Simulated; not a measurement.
## PBE against r2SCAN: KBr, pressure 10 GPa

Start from KBr in the rock salt structure (space group Fm-3m, No. 225; a = 6.705 Å).

(Cell as relaxed with PBE.)

Levels (PAW): PBE (420 eV, no SOC); r2SCAN (500 eV, scalar-relativistic without spin-orbit coupling).

Each level relaxes its own structure.

```
base                      PBE    r2SCAN
-------------------  --------  --------
volume per atom      37.68 Å³  36.07 Å³
lattice parameter a   6.705 Å   6.608 Å
band gap              4.31 eV   5.07 eV
```

The change: a hydrostatic pressure of 10 GPa.

```tsv
quantity	PBE	r2SCAN
shortest interatomic distance	3.001 Å	[?]
smallest direct gap	5.36 eV	[?]
band gap	5.33 eV	[?]
```

Problem. Predict the r2SCAN column.

Solution. 
- shortest interatomic distance, r2SCAN: 2.990 Å
- smallest direct gap, r2SCAN: 6.12 eV
- band gap, r2SCAN: 5.79 eV

PBE's shortest interatomic distance lies 0.011 Å above r2SCAN's (0.4 %); PBE's smallest direct gap lies 0.76 eV below r2SCAN's; PBE's band gap lies 0.46 eV below r2SCAN's. Neither level is exact; r2SCAN is the comparison here, not a measurement.

Load acts through the strain it causes; cell and atoms are relaxed under it. Stability against distortions was not tested. Competing high-pressure phases were not computed.
